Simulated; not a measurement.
Consider this model of liquid or glassy (it is in mid-quench) C$_{60}$N$_{6}$. The frame is taken from the quench, at a set temperature of 3117 K (mean kinetic temperature of the ramp that ends there 3544 K), run with the CHGNet potential and a short-range wall. N atoms were pushed apart under 1.9 Å during the dynamics, to hinder bonds among them. The volume is set by the preparation, not predicted. It is a model cell: composition and starting density were chosen by hand, and all elements were melted together. Levels lie close to the Fermi energy in this frame, and no moments were tried. The stretch lasted under a few ps.

```xyz
66
Lattice="8.3454 0.0000 0.0000 0.0000 8.3454 0.0000 0.0000 0.0000 8.3454" Properties=species:S:1:pos:R:3 pbc="T T T"
C      5.2294     6.3766     0.2257
C      1.7684     6.4893     7.5092
C      4.6363     4.6297     4.1347
C      7.0862     4.7316     7.5689
C      7.8867     6.7696     4.2402
C      5.2012     5.1593     7.7484
C      7.4570     4.5084     3.4409
C      5.9817     5.0759     4.0502
C      1.2595     4.6400     3.2434
C      2.4263     1.9520     5.3371
C      7.4021     3.3696     7.3601
C      8.3432     5.3880     3.9290
C      7.4650     2.2914     0.1354
C      0.5540     0.4285     6.6675
C      0.1600     3.5427     6.2497
C      6.3236     2.2444     3.6005
C      7.7924     6.7206     8.2215
C      6.4441     7.1507     0.2576
C      6.9528     1.0111     8.2343
C      7.7910     5.5487     0.2007
C      3.9325     1.1466     7.3314
C      3.3323     1.4252     4.5947
C      5.6107     1.3158     4.4373
C      0.7752     5.1201     0.8894
C      5.2066     0.1514     6.2113
C      1.6278     1.3703     6.6784
C      2.0408     2.0917     2.4717
C      0.2185     2.8924     5.0417
C      0.5781     7.4171     7.3032
C      0.6564     1.5052     2.8413
C      7.1837     2.7004     1.6107
C      5.8496     0.1428     0.5921
C      7.9559     2.2594     3.8999
C      6.7167     8.1654     6.0199
C      0.8190     4.1515     1.8940
C      6.0941     5.9203     5.0823
C      3.1488     1.2651     3.1254
C      3.8627     5.1895     5.2325
C      2.9040     0.4455     6.8727
C      2.5024     2.9468     6.3645
C      4.2626     7.2674     6.3867
C      3.3902     4.3753     0.7437
C      2.7462     3.0604     0.5389
C      1.7404     5.7790     0.2851
C      3.8489     5.1243     1.7404
C      2.4085     4.8053     5.1797
C      6.8947     6.9982     5.3173
C      2.9931     7.3254     6.8471
C      0.4816     7.9556     4.2747
C      4.7320     6.3310     5.5969
C      4.2395     0.4785     2.2594
C      1.7880     2.8549     1.5224
C      1.6178     4.1439     6.3133
C      6.4266     1.6716     2.2496
C      3.2672     2.3804     7.5885
C      2.3908     4.5154     3.8711
C      4.5228     6.3944     1.5352
C      3.8559     4.7436     3.0484
C      7.4825     0.8048     6.7068
C      5.5572     0.7227     1.9797
N      5.0794     0.9371     7.4205
N      7.7229     3.8989     2.2076
N      1.0191     0.4044     3.4163
N      4.6725     1.2847     5.1733
N      4.0961     4.5412     7.8189
N      3.9592     7.5629     1.7899
```

All values below come from PBE-D3(BJ), scalar-relativistic without spin-orbit coupling (plane waves to 420 eV, PAW). Sampling: one k-point at (1/4, 1/4, 1/4); Fermi-Dirac width 0.1 eV; no spin polarisation. One k-point is coarse where levels lie close to the Fermi energy, as here: forces can move by some tenths of an eV/Å on a denser mesh.

Question: What static pressure (without the ions' kinetic part) does the frame have on this sampling and cutoff?

Answer: 8.33 GPa

Question: Predict the force on each atom.

Answer: 
| atom | Fx | Fy | Fz |
|---|---|---|---|
| C1 | 3.51 | -3.12 | 0.86 |
| C2 | 1.28 | 6.52 | -4.10 |
| C3 | 0.98 | 0.39 | -1.99 |
| C4 | -2.79 | -1.65 | 2.02 |
| C5 | 5.29 | 2.19 | 3.23 |
| C6 | 2.04 | 2.03 | 2.33 |
| C7 | -7.76 | 2.41 | -0.05 |
| C8 | 3.59 | -3.94 | -1.39 |
| C9 | -3.93 | 2.80 | -1.03 |
| C10 | -6.04 | 3.28 | 3.66 |
| C11 | 3.64 | -0.36 | 0.47 |
| C12 | 2.79 | 0.29 | -2.70 |
| C13 | -1.88 | 3.19 | 2.41 |
| C14 | -1.78 | -0.63 | 1.47 |
| C15 | -0.17 | -0.42 | -0.89 |
| C16 | 2.18 | -4.74 | 1.69 |
| C17 | -1.60 | 16.08 | -5.01 |
| C18 | -2.85 | 1.28 | -0.21 |
| C19 | 1.64 | 2.43 | -3.38 |
| C20 | 2.62 | -13.87 | 1.93 |
| C21 | -11.15 | 6.00 | 2.46 |
| C22 | 2.95 | -2.01 | -6.68 |
| C23 | 7.51 | 4.04 | -4.63 |
| C24 | -1.91 | 1.72 | -2.33 |
| C25 | 0.42 | -1.66 | 3.37 |
| C26 | 3.84 | -4.11 | -1.50 |
| C27 | -1.58 | -7.21 | 6.37 |
| C28 | -1.89 | -1.84 | -1.75 |
| C29 | 0.39 | -1.92 | 3.01 |
| C30 | 0.70 | 2.24 | 4.67 |
| C31 | 0.73 | -0.85 | -4.35 |
| C32 | 6.75 | 1.70 | -1.21 |
| C33 | 1.26 | 1.04 | 3.14 |
| C34 | -3.72 | 2.87 | 0.33 |
| C35 | 0.16 | -1.73 | 1.59 |
| C36 | -4.52 | 4.33 | 2.96 |
| C37 | 1.99 | 0.36 | -0.17 |
| C38 | 0.43 | 0.72 | 1.19 |
| C39 | -5.87 | -2.43 | 0.26 |
| C40 | -0.24 | -1.81 | 3.43 |
| C41 | 2.53 | 1.64 | -1.22 |
| C42 | -0.95 | -2.40 | -6.66 |
| C43 | 2.65 | 2.70 | -0.89 |
| C44 | 1.64 | -2.21 | 1.05 |
| C45 | 1.82 | 1.68 | 3.51 |
| C46 | 2.95 | 0.71 | 3.85 |
| C47 | 5.20 | -1.40 | -4.47 |
| C48 | -3.37 | 2.22 | 2.07 |
| C49 | 0.26 | -1.44 | -2.28 |
| C50 | -0.53 | -8.16 | -1.44 |
| C51 | -2.39 | -2.19 | 1.74 |
| C52 | 0.42 | 5.00 | -5.93 |
| C53 | 0.17 | -0.43 | -1.69 |
| C54 | 1.33 | 7.17 | 3.63 |
| C55 | -2.92 | 5.25 | 2.08 |
| C56 | 0.97 | 0.37 | -3.67 |
| C57 | -1.34 | 0.96 | -4.93 |
| C58 | -4.67 | -3.14 | 2.99 |
| C59 | -1.33 | -3.30 | 1.16 |
| C60 | -0.87 | -2.02 | -5.91 |
| N61 | 10.75 | -3.12 | 0.00 |
| N62 | -1.24 | -2.76 | -0.32 |
| N63 | -3.44 | -4.71 | 2.75 |
| N64 | -3.69 | -3.15 | 2.22 |
| N65 | 0.77 | -1.98 | -0.59 |
| N66 | -1.71 | 1.16 | 3.47 |
(forces in eV/Å)
